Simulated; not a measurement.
# Se on the Sn site (Se_Sn) in orthorhombic SnSe

Computed with PBE-D3(BJ), PAW (plane waves to 420 eV). A supercell of 72 sites (1×3×3 repeats of a cell of 8 atoms) was used; the energies come from a 2×2×2 shifted sampling of its zone. Site at the start: the Sn site. Finite-size correction: monopole term and site-potential alignment. Dielectric constants: PBE linear response of the host. Host gap at this level: 0.42 eV. These values are not converged in cell size to better than tenths of an eV. PBE underestimates the host's gap, which shifts levels and can delocalise carriers. Spin–orbit coupling is left out, which matters for these heavy elements. Each state is the lowest found from its start.

Formation energies E_f are given with the Fermi level at the valence-band maximum. Chemical conditions: Se-rich (Δμ(Se) = 0.00 eV, Δμ(Sn) = -0.92 eV; only phases computed here count, gases as isolated molecules at 0 K); Sn-rich (Δμ(Se) = -0.92 eV, Δμ(Sn) = 0.00 eV; only phases computed here count, gases as isolated molecules at 0 K). Reference phases: Se: trigonal Se, Sn: beta tin.

Charges with a result: +2, +1, 0, −1. Others weren't obtained, and one of them could lie lower, also by skipping a charge.

| charge | moment (μB) | point group | largest move off a lattice site (Å) | image correction with alignment (eV) | E_f, Se-rich (eV) | E_f, Sn-rich (eV) |
|---|---|---|---|---|---|---|
| +2† | not spin-polarised | – | 0.60 | 0.05 | – | – |
| +1† | 1.0 | – | 0.54 | -0.01 | – | – |
| 0 | not spin-polarised | C1 | 1.02 | 0.00 | 1.08 | 2.92 |
| −1† | 1.0 | – | 0.35 | 0.07 | – | – |

† Not settled in this cell, so no level is given: charge +2: carriers not clearly localised, level within 0.1 eV of a band edge or past it; charge +1: carriers not clearly localised, level within 0.1 eV of a band edge or past it; charge −1: level within 0.1 eV of a band edge or past it.

Point groups are those of the whole cell at tolerances of 0.03 and 0.1 Å ("near" where only the looser one holds); none is given for unsettled states.

Flagged in the runs: a host whose relaxation on this sampling wasn't shown to rest, a strain field that reaches the edge of the cell.

All states together cost very roughly 16 core-hours.
